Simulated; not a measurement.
Structure of 3C silicon carbide, Ga on a C site (periodic cell): The frame is taken from a snapshot of dynamics held at 350 K (mean kinetic temperature of the stretch 354 K), run with the CHGNet potential and a short-range wall. The name is that of the starting crystal, which the dynamics can distort; the cell is held at a set size, which can lie a per cent or two off the relaxed lattice, and any defect was built in by hand and is neutral. The stretch lasted under a few ps.

```xyz
64
Lattice="8.7640 0.0000 0.0000 0.0000 8.7640 0.0000 0.0000 0.0000 8.7640" Properties=species:S:1:pos:R:3 pbc="T T T"
Si     8.7358     8.7571     8.7330
C      0.9975     1.0732     3.2739
Si     8.6618     2.2308     2.1393
C      1.0878     3.2353     1.0933
Si     2.1233     0.0115     2.2140
C      3.2940     1.0528     1.0462
Si     2.1733     2.1130     8.7525
C      3.2857     3.3490     3.3793
Si     8.7632     8.7574     4.4880
C      1.0697     1.0377     7.7808
Si     8.7578     2.1924     6.6212
C      1.1986     3.2315     5.4475
Si     2.2048     0.0768     6.5382
C      3.3485     1.0704     5.4619
Si     2.1900     2.1295     4.2969
C      3.2818     3.2302     7.6670
Si     0.2075     4.2605     8.4734
C      1.1850     5.4551     3.3394
Si     0.2976     6.8246     2.3632
C      1.1508     7.5576     0.9641
Si     2.1852     4.2764     2.1729
C      3.3131     5.4378     1.0080
Si     2.3355     6.5207     8.7276
C      3.2995     7.6431     3.3515
Si     0.0829     4.4310     4.5178
C      1.1416     5.5636     7.5834
Si     8.7136     6.6156     6.6029
C      1.1657     7.6180     5.4747
Si     2.3311     4.5061     6.6244
C      3.3805     5.5405     5.5320
Si     2.2240     6.5659     4.4346
C      3.3816     7.7760     7.6667
Si     4.4645     0.0373     8.7218
C      5.4910     1.0784     3.1991
Si     4.3161     2.2213     2.2023
C      5.3863     3.2190     1.0106
Si     6.6517     8.7018     2.2844
C      7.6546     1.0321     1.1492
Si     6.6081     2.1939     8.7169
C      7.7319     3.3603     3.3261
Si     4.3900     0.0083     4.3412
C      5.5170     1.1027     7.6419
Si     4.4036     2.1635     6.5288
C      5.5039     3.1906     5.4157
Si     6.5962     8.7547     6.4754
C      7.7307     1.1656     5.4721
Si     6.5746     2.1284     4.3376
C      7.6016     3.2143     7.5465
Si     4.3467     4.3164     8.6433
C      5.3114     5.4536     3.3466
Si     4.2416     6.4477     2.2730
C      5.3808     7.7306     1.1962
Si     6.3004     4.2404     2.4164
Ga     7.6018     5.5016     1.0899
Si     6.3859     6.8442     8.7054
C      7.7025     7.5615     3.3758
Si     4.3333     4.3855     4.4245
C      5.5344     5.4525     7.7283
Si     4.3796     6.6847     6.5868
C      5.4940     7.7861     5.4953
Si     6.4605     4.3658     6.4750
C      7.6597     5.4333     5.5301
Si     6.5308     6.5514     4.4065
C      7.7091     7.7943     7.7124
```

All values below come from PBE, scalar-relativistic without spin-orbit coupling (plane waves to 420 eV, PAW). Sampling: a 2×2×2 Γ-centred mesh; Fermi-Dirac width 0.02 eV; collinear spin, started from a total moment of 1 μB (at the end a net moment of 1.0 μB).

Task: What static pressure (without the ions' kinetic part) does the frame have on this sampling and cutoff?

Result: 5.59 GPa

Task: Give the DFT forces beside those of the CHGNet potential, and the mean absolute difference of the components.

Result: 
| atom | Fx | Fy | Fz | Fx CHGNet | Fy CHGNet | Fz CHGNet |
|---|---|---|---|---|---|---|
| Si1 | 1.20 | 0.17 | 2.70 | 0.70 | 0.12 | 1.62 |
| C2 | 0.64 | 0.19 | -0.30 | 0.37 | 0.04 | -0.22 |
| Si3 | 0.95 | -0.10 | 1.09 | 0.46 | -0.31 | 0.61 |
| C4 | 0.67 | -0.48 | -1.09 | 0.16 | 0.19 | -0.61 |
| Si5 | 1.58 | -0.55 | -1.19 | 0.90 | -0.26 | -0.59 |
| C6 | -0.67 | 0.69 | 1.32 | -0.36 | 0.29 | 0.98 |
| Si7 | 0.64 | 0.77 | 1.10 | 0.48 | 0.28 | 0.25 |
| C8 | -0.57 | -1.88 | -2.14 | -0.21 | -1.01 | -1.11 |
| Si9 | 0.31 | -0.19 | -1.04 | 0.30 | -0.17 | -0.49 |
| C10 | 0.45 | 1.12 | -3.03 | 0.23 | 0.62 | -1.77 |
| Si11 | 1.44 | -0.30 | -1.25 | 1.24 | -0.18 | -0.86 |
| C12 | -0.62 | 1.02 | 1.61 | -0.23 | 0.56 | 1.21 |
| Si13 | 0.03 | -1.40 | 1.14 | -0.07 | -0.61 | 0.60 |
| C14 | -1.25 | 0.59 | -0.86 | -0.73 | 0.44 | -0.45 |
| Si15 | -0.06 | 0.52 | 1.45 | -0.05 | 0.12 | 0.86 |
| C16 | -0.34 | 0.09 | -1.08 | -0.27 | -0.10 | -0.68 |
| Si17 | -1.64 | -0.07 | 1.94 | -0.62 | -0.96 | 0.45 |
| C18 | -0.01 | 0.28 | -0.10 | 0.11 | -0.08 | -0.20 |
| Si19 | -0.85 | -2.45 | 0.51 | -0.35 | -1.49 | 0.68 |
| C20 | 0.27 | 2.44 | 1.07 | 0.33 | 1.67 | 0.49 |
| Si21 | -0.18 | 1.74 | 0.00 | 0.09 | 1.00 | 0.05 |
| C22 | -0.31 | -1.46 | 1.51 | -0.31 | -0.83 | 0.86 |
| Si23 | -1.54 | 1.64 | -0.90 | -0.48 | 0.96 | -0.52 |
| C24 | -1.16 | 0.33 | -0.82 | -0.70 | 0.44 | -0.68 |
| Si25 | -0.32 | -1.30 | -1.94 | -0.04 | -0.54 | -0.76 |
| C26 | 1.38 | -0.60 | -0.13 | 0.32 | -0.20 | 0.04 |
| Si27 | 0.62 | -0.05 | 0.00 | 0.31 | 0.07 | -0.38 |
| C28 | -1.55 | 1.44 | 1.15 | -0.81 | 0.80 | 0.75 |
| Si29 | -1.53 | -2.21 | -1.40 | -0.85 | -1.64 | -0.93 |
| C30 | -0.33 | -0.20 | -0.21 | -0.19 | -0.07 | 0.03 |
| Si31 | 0.68 | -0.41 | -0.36 | 0.26 | -0.13 | -0.11 |
| C32 | -1.58 | -1.19 | -0.25 | -0.99 | -0.64 | -0.17 |
| Si33 | -0.79 | 0.45 | 1.81 | -0.55 | 0.40 | 0.75 |
| C34 | -0.23 | 0.26 | 1.54 | -0.13 | 0.25 | 0.71 |
| Si35 | 0.65 | -1.06 | -1.03 | 0.11 | -0.72 | -0.43 |
| C36 | 0.51 | 0.21 | 1.19 | 0.54 | 0.26 | 1.01 |
| Si37 | -1.53 | -0.08 | -1.31 | -0.71 | 0.05 | -0.53 |
| C38 | 0.18 | 0.61 | -1.12 | -0.09 | 0.48 | -0.63 |
| Si39 | -0.87 | -0.67 | 1.02 | -0.38 | -0.49 | 0.60 |
| C40 | -1.48 | -1.18 | 0.62 | -0.88 | -0.34 | 0.22 |
| Si41 | 0.47 | 0.18 | -0.10 | 0.16 | 0.15 | -0.16 |
| C42 | 0.28 | -0.01 | -0.62 | 0.29 | 0.00 | -0.29 |
| Si43 | 0.02 | 0.02 | 0.70 | -0.03 | -0.05 | 0.34 |
| C44 | -1.42 | 1.42 | 0.15 | -0.68 | 0.67 | -0.07 |
| Si45 | 1.27 | 2.35 | 2.21 | 0.50 | 1.19 | 1.11 |
| C46 | -0.96 | -1.65 | -0.09 | -0.50 | -0.82 | -0.05 |
| Si47 | 1.24 | 0.91 | -0.33 | 0.44 | 0.39 | -0.17 |
| C48 | 0.76 | 1.23 | 0.71 | 0.56 | 1.10 | 0.61 |
| Si49 | 1.43 | 0.74 | 2.13 | 0.58 | 0.37 | 1.02 |
| C50 | 1.12 | 0.55 | 1.16 | 0.94 | 0.54 | 0.50 |
| Si51 | 1.30 | 2.31 | -1.83 | 0.53 | 1.38 | -1.01 |
| C52 | 0.02 | -0.30 | 0.03 | 0.19 | -0.47 | 0.29 |
| Si53 | 1.36 | -0.53 | -1.55 | 0.29 | -1.31 | -0.49 |
| Ga54 | 1.39 | -1.51 | 0.32 | 1.35 | -0.69 | 0.66 |
| Si55 | 0.05 | -0.22 | -0.81 | -0.72 | 0.41 | -1.43 |
| C56 | -0.06 | 1.94 | 0.04 | -0.22 | 1.12 | 0.21 |
| Si57 | 0.46 | -0.33 | 1.26 | 0.21 | -0.51 | 0.78 |
| C58 | -1.42 | 0.83 | -2.00 | -0.80 | 0.82 | -1.07 |
| Si59 | 1.38 | -0.86 | 0.21 | 0.83 | -0.50 | 0.11 |
| C60 | -0.32 | -2.64 | -1.50 | -0.08 | -1.46 | -0.86 |
| Si61 | 1.73 | -0.22 | 1.78 | 0.86 | -0.11 | 0.76 |
| C62 | -0.51 | 1.37 | -0.22 | -0.26 | 0.82 | -0.21 |
| Si63 | 0.06 | -0.47 | 0.14 | 0.01 | -0.17 | 0.30 |
| C64 | -2.39 | -1.84 | -2.94 | -1.31 | -1.16 | -1.53 |
(forces in eV/Å)
Mean absolute difference 0.455 eV/Å against an r.m.s. DFT component of 1.15 eV/Å.
